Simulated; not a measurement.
## Hypothetical CsCl type MoP, response to strain

Start from MoP in the CsCl type structure (space group Pm-3m, No. 221; a = 2.975 Å; a hypothetical phase, not in the database extracts checked; relaxed with 0.1 eV smearing). Axes: x, y, z lie along the cube axes.

Strains are applied to the cell and any free atomic positions relax; under biaxial strain the out-of-plane vector relaxes too.

Computed with PBEsol (plane waves to 420 eV, PAW, spin-orbit coupling left out).

Notes on the quantities. pressure: mean of the normal stresses, compression positive; energy relative to the base: free energy F.

| case | pressure | energy relative to the base | space group | shortest interatomic distance |
|---|---|---|---|---|
| base | 0.0 GPa | 0 meV/atom | Pm-3m (No. 221) | 2.577 Å |
| biaxial strain −0.80 %, plane normal [001], relaxed out of plane | 3.0 GPa | +2.9 meV/atom | P4/mmm (No. 123) | [?] |
| biaxial strain −0.25 %, plane normal [001], relaxed out of plane | 0.9 GPa | +0.3 meV/atom | P4/mmm (No. 123) | 2.573 Å |
| biaxial strain −2.58 %, plane normal [110], relaxed out of plane | 9.6 GPa | +29 meV/atom | Cmmm (No. 65) | 2.510 Å |
| isotropic strain −1.47 % | 12.5 GPa | [?] | Pm-3m (No. 221) | 2.539 Å |
| isotropic strain +4.51 % | -24.9 GPa | +164 meV/atom | Pm-3m (No. 221) | 2.693 Å |
| uniaxial strain ε_xx = +1.97 % | [?] | +7.4 meV/atom | P4/mmm (No. 123) | [?] |

**Question.** What belongs in the blanks?

**Answer.** 
- biaxial strain −0.80 %, plane normal [001], relaxed out of plane, shortest interatomic distance: 2.567 Å
- isotropic strain −1.47 %, energy relative to the base: +21 meV/atom
- uniaxial strain ε_xx = +1.97 %, pressure: -4.7 GPa
- uniaxial strain ε_xx = +1.97 %, shortest interatomic distance: 2.594 Å

Stability against distortions was not tested. The final runs are not spin-polarised. An odd electron count without spin: MoP. MoP has a high density of states at the Fermi level and may be magnetic at this level.

The program is a first-principles code.
